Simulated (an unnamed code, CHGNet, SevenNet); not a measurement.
**CdSiP2 (model structure, started from the chalcopyrite type, I-42d, No. 122, 8 atoms in the cell): properties by level of theory**

```
level (code)         lattice constant a (Å)  c axis length (Å)
-------------------  ----------------------  -----------------
CHGNet 0.3.0                          5.685             10.723
SevenNet-0                            5.756             10.464
SevenNet-l3i5                         5.731             10.574
LDA (unnamed code)                          5.587             10.460
PBEsol (unnamed code)                       5.644             10.500
PBE-D3(BJ) (unnamed code)                   5.661             10.431
```

The unnamed code's density-functional and Hartree–Fock values are scalar-relativistic unless marked +SOC, with PAW data made under PBE.

Static lattice: no zero-point or thermal effects.

The starting cell was made by putting Cd, Si and P into the chalcopyrite prototype, which is the known crystal structure of CdSiP2.

The unnamed code is a program for electronic structure.
